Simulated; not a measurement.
Take BaZrO3 in the cubic perovskite structure (space group Pm-3m, No. 221; a = 4.2272 Å) as the base. Axes: x, y, z lie along the cube axes.

Structures relaxed with plane-wave PAW DFT at the PBE level (unnamed code 420 eV), spin-orbit coupling left out.

Base:

Simulated powder pattern, Cu Kα1, λ = 1.54056 Å (kinematic, ideal powder, no thermal factors, no anomalous dispersion; the 14 strongest lines at most, above 2 %, up to 2θ = 90°):

```
2θ (°)  I/Imax (%)    hkl
------  ----------  -----
29.87          100  (110)
36.80          7.0  (111)
42.75           32  (200)
53.02           40  (211)
62.05           20  (220)
70.37           18  (310)
78.28          6.5  (222)
85.97           22  (321)
```

It is then changed as follows: biaxial strain −3.00 %, plane normal [001], relaxed out of plane (Cartesian); in-plane vectors clamped, the third vector and the atoms free.

After the change:

Simulated powder pattern, Cu Kα1, λ = 1.54056 Å (kinematic, ideal powder, no thermal factors, no anomalous dispersion; the 14 strongest lines at most, above 2 %, up to 2θ = 90°):

```csv
2θ (°),I/Imax (%),hkl
30.08,100,(101)
30.81,47,(110)
37.37,10,(111)
41.95,17,(002)
44.14,30,(200)
52.95,21,(112)
54.34,38,(211)
62.53,20,(202)
64.19,9.0,(220)
69.35,9.3,(103)
79.69,9.5,(222)
85.96,11,(213)
87.83,11,(312)
88.95,10,(321)
```

The indices refer to the base's conventional cell; one index is shown for lines that coincide. The space group is now P4/mmm (No. 123).

Whether these cells are dynamically stable was not tested.
